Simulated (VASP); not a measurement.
## BN: energy against strain

BN (zinc blende, F-43m, 5.956 Å³/atom and stress up to 0.27 GPa in the relaxed cell, cube axes along x, y and z) under an equal strain ε along x and y, with z held. PBE in VASP (plane waves, PAW), 600 eV, 14×14×14 Γ-centred mesh, Gaussian smearing 0.05 eV; ions are relaxed, or left where forces stay under 0.02 eV/Å, within the symmetry of each cell.

Here s stands for strain and y for E less E0.

| strain (%) | E less E0 (meV/atom) |
|---|---|
| -1.50 | 8.47 |
| -1.00 | 3.78 |
| -0.50 | 0.98 |
| 0.00 | 0.00 |
| 0.50 | 0.81 |
| 1.00 | 3.32 |
| 1.50 | 7.49 |
| 3.00 | ? |

The 7 complete rows are fitted with a parabola, y against s. Least squares gives y = 0.006 - 0.2879·s + 3.5443·s². Residuals (row less fit): 0.057, -0.058, -0.056, -0.006, 0.062, 0.058, -0.059; standard error 0.072 (degrees of freedom: 4). Twice the quadratic coefficient over the volume, 2 × 3.5443 meV × 10⁴ × 0.1602 / 5.956 Å³, is the elastic constants 2(C11 + C12) = 1907 ± 17 GPa (± standard error of the fit, which holds the terms cut off).

**Question.** Predict the withheld y at s = 3.00 from the fit, and compare with the calculation.

**Answer.** y = 0.006 - 0.2879 × 3.0 + 3.5443 × 3.0² = 31.041 meV/atom. The calculation gives 29.50 meV/atom, 1.541 meV/atom below the prediction (5.2 % of the range of y in the table). The row lies outside the fitted rows, so this is an extrapolation. From the scatter of the fitted rows alone, a prediction at this place has a standard error of 0.274 meV/atom, so the miss is 5.6 times that.

A polynomial of degree 3 through the 12 other runs of the series gives 29.47 there, so most of the miss is curvature that the fit leaves out. Rows are the converged runs of the series near zero and its far end; series whose fitted rows scatter by over a few per cent of the range, as at a crossing or softening among them, aren't shown in this form, nor equations of state whose B0' disagrees with the runs' pressures. Most that stay on the fit to the last digits aren't either.
